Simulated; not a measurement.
```
CELL_PARAMETERS angstrom
      0.00000     2.27418     2.20596
      2.27418     0.00000     2.20596
      2.27418     2.27418     0.00000
ATOMIC_POSITIONS crystal
  B  0.00000 0.00000 0.00000
  P  0.25000 0.25000 0.25000
```

No spin polarisation.

Calculations: PBE, no spin-orbit coupling. k-mesh 12×12×12 (Γ-centred); smearing 0.05 eV (Fermi–Dirac).

Question: Estimate the gap character.

Answer: Indirect, Γ → k = (0.417, 0.417, 0) in the run's primitive reciprocal basis.

Question: Predict the band gap.

Answer: 0.75 eV.

Question: What pressure (mean of the normal stresses, compression positive) does the calculation give?

Answer: 5.21 GPa.

Question: What is the computed smallest direct gap?

Answer: 3.14 eV.

The cells carry an imposed strain or load. Whether these cells are dynamically stable was not tested. The cell was made from BP in the zinc blende structure (space group F-43m, No. 216) by this change: uniaxial strain ε_zz = −3.00 %.
